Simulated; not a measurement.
Start from GaN in the zinc blende structure (space group F-43m, No. 216; a = 4.498 Å).

Modification: In replaces 66.7 % of the Ga, ordered in a cell of 6 atoms (starting symmetry Imm2) and fully relaxed.

The other end (x = 1) is InN in the zinc blende structure (space group F-43m, No. 216): 15.62 Å³/atom, gap zero; this end may not be an ambient phase.

Levels (PAW): r2SCAN (500 eV, no spin-orbit coupling); HSE06 (420 eV, without spin-orbit coupling).

The geometry is relaxed with r2SCAN.

```
Item               Value
---------------  -------
r2SCAN band gap  0.35 eV
```

**Question.** What does HSE06 give at this geometry for the band gap?

**Answer.** The band gap increases by 0.68 eV (0.35 eV → 1.03 eV).

Single points use the geometry relaxed with r2SCAN. These are small ordered cells, not random alloys; other orderings at the same x differ. No phonon test of stability was made. All final runs are without spin polarisation. This is not the structure that GaN has at room temperature and ambient pressure. This is not the structure that InN has at room temperature and ambient pressure. A zero or small gap of InN can be the functional's error rather than a property of the material.
